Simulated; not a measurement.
Consider interstitial H in silicon strained by -1.5 % along x and y, z held, charge state +1. Calculation: PBE, PAW (plane waves to 420 eV).

Settings: 64 host sites, the strained lattice (strain from the relaxed PBE one, atoms relaxed), a 2×2×2 k-point mesh shifted by half a step, smearing 0.01 eV, spin-restricted, no image-charge correction. Static, classical nuclei. The charge state is imposed; whether it is stable for some Fermi level was not computed. Sites that were not tried may lie lower.

The step: a concerted move, in which H travels most; the atom moves 1.74 Å along (-0.23, -0.22, -0.03) of the unit cell; the moving atom starts with neighbours 2 Si at 1.58 Å and ends with 2 Si at 1.59 Å. On the band's own sampling the forward barrier is 0.33 eV. Harmonic modes of the moving H atom alone, all others held, come from finite differences of 0.015 Å. The saddle point's order was not checked, and it lies on a symmetry element of the cell, where a band can be held.

Problem. Which three frequencies does the atom have at the start and at the saddle point?

Solution. start 4.9, 5.7, 63.6 THz; saddle point 13.7i, 12.7 and 49.2 THz.

Problem. What attempt frequency and zero-point change of the barrier follow from these modes alone, and what classical rate at 1000 K?

Solution. ν = (4.9 × 5.7 × 63.6) / (12.7 × 49.2) ≈ 2.8 THz. The zero-point energy changes the barrier by h/2 × (61.9 − 74.2) THz = -0.025 eV. The classical rate is ν exp(−0.33/0.0862) ≈ 6e10 s⁻¹. One atom's modes give a rough prefactor, not that of the whole cell.
